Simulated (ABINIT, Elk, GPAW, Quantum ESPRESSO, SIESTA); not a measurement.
Code comparison for ZnO (P6_3mc, 4 atoms in the cell)

Self-consistent single point.

```yaml
crystal:
  lattice:
    - [3.16451, 0.00000, 0.00000]
    - [-1.58225, 2.74055, 0.00000]
    - [0.00000, 0.00000, 5.10456]
  atoms:
    - { symbol: Zn, position: [0.66667, 0.33333, 0.50059] }
    - { symbol: Zn, position: [0.33333, 0.66667, 0.00059] }
    - { symbol: O, position: [0.66667, 0.33333, 0.87972] }
    - { symbol: O, position: [0.33333, 0.66667, 0.37972] }
```

Shared settings, as Quantum ESPRESSO writes them: occupations = fixed; K_POINTS = automatic 10 10 5 0 0 0. Potentials and cutoffs stand in the table.

| code | model | pressure (GPa) | largest force (eV/Å) | gap on the mesh (eV) | cutoff |
|---|---|---|---|---|---|
| Elk | PBE+U, all-electron FP-LAPW, Elk's shipped species files, LAPW+lo basis | – | – | 1.306 | rgkmax 8 |
| ABINIT | PBE+U, PAW (JTH v2.0 PBE PAW) | 15.73 | 0.009 | 1.355 | 816 eV |
| SIESTA | GGA PBE+U, numerical atomic orbitals DZP, PseudoDojo PBE standard norm-conserving potentials (rewritten from UPF to PSML) | 12.85 | 0.038 | 1.561 | grid 350 Ry |
| GPAW | PBE+U, GPAW PAW datasets PBE (gpaw-data 1.0.1) | – | 0.009 | 1.386 | 950 eV |
| Quantum ESPRESSO | PBE+U, PSlibrary PAW (PBE) pseudopotentials | 17.65 | 0.001 | 1.178 | 55 Ry |

Hubbard term: atomic; U Zn-3d 4 eV.

A dash marks a value that a program does not give, or that is left out as unsure.

Gaps are read on the mesh.

On Elk's run: spin polarisation is off. The U value is a test value.

The spread over the programs that give each value: pressure within 4.80 GPa; largest force within 0.037 eV/Å; gap on the mesh within 0.383 eV.

SIESTA uses small atom-centred bases, whose incompleteness enters pressures, forces and empty levels differently from a plane-wave cutoff. Elk treats all electrons, but the usual bases taken here (sphere radii, linearisation, local orbitals, empty states) were not tested for convergence, so the values are no reference for the others. The pressure of GPAW is left out: its cutoff lies under the one at which its stress was checked. The same U acts on different projectors in each program, which moves gaps, moments and pressures. In the pressure, SIESTA (by 3.84) lies more than 1 GPa from the median of the plane-wave programs. In the gap, SIESTA (by 0.206) and Quantum ESPRESSO (by 0.177) lie more than 0.12 eV from the median of the plane-wave programs.

The starting cell comes from a database of computed structures (which also holds hypothetical and non-ambient phases and stackings), without a prior relaxation at this level. Its lattice was rescaled by a random factor within 2.5 % of one.

Left out of this page: unnamed code (on a method kept out of this collection); FLEUR (not drawn, or without a comparable value).
